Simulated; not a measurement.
A geometry from early in the relaxation of a constructed model of the (111) surface of fcc Ir, a layer of Al in place of the second plane (bottom of the slab: a bare face, its two planes held).

```xyz
6
Lattice="2.7372 0.0000 0.0000 -1.3686 2.3705 0.0000 0.0000 0.0000 27.0000" Properties=species:S:1:pos:R:3 pbc="T T T"
Ir     0.0000     1.5803     8.0327
Ir     1.3686     0.7902    10.2676
Ir     0.0000     0.0000    12.5025
Ir     0.0000     1.5803    14.7375
Al     1.3686     0.7902    16.8524
Ir     0.0000     0.0000    18.9673
```

Set-up: 6 atoms, 10.9 Å thick at the start with caps and adatoms (thin: gaps and levels are the slab's own); mesh 16x16x1; 0.1 eV smearing; dipole correction on; one frame; start symmetry kept, larger cells not searched; no spin, no spin-orbit, no U.

Which of the free atoms feel forces over three tenths of the largest in PBE, and what are they? Held atoms (counted from 1): 1, 2.



| atom | Fx (eV/Å) | Fy | Fz |
|---|---|---|---|
| Ir6 | 0.00 | 0.00 | -1.33 |
| Ir4 | 0.00 | 0.00 | 0.95 |
| Al5 | 0.00 | 0.00 | 0.71 |
| Ir3 | 0.00 | 0.00 | -0.53 |
